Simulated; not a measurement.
A structure of TiSe2 on TiSe2 (TiSe2 octahedral (1T); facing Se atop Se, which symmetry holds and which is mostly a maximum against sliding) off equilibrium:

```xyz
6
Lattice="3.4830 0.0000 0.0000 -1.7415 3.0163 0.0000 0.0000 0.0000 27.5000" Properties=species:S:1:pos:R:3 pbc="T T T"
Se     1.7415     1.0054     9.0000
Ti     0.0000     0.0000    10.5500
Se     0.0000     2.0109    12.1000
Se     0.0000     2.0109    15.4000
Ti     0.0000     0.0000    16.9500
Se     1.7415     1.0054    18.5000
```

Level of theory: PBE+D3(BJ) (plane waves to 420 eV, PAW). No spin–orbit coupling; the runs are not spin-polarised. Its k-point mesh 15×15×1, Fermi–Dirac width 0.05 eV. A dipole correction is on.

**Question.** What forces act on the atoms (eV/Å, in the order given)?

**Answer.** 
| atom | Fx | Fy | Fz |
|---|---|---|---|
| Se1 | 0.000 | 0.000 | -0.189 |
| Ti2 | 0.000 | 0.000 | 0.155 |
| Se3 | 0.000 | 0.000 | -0.038 |
| Se4 | 0.000 | 0.000 | 0.038 |
| Ti5 | 0.000 | 0.000 | -0.155 |
| Se6 | 0.000 | 0.000 | 0.189 |
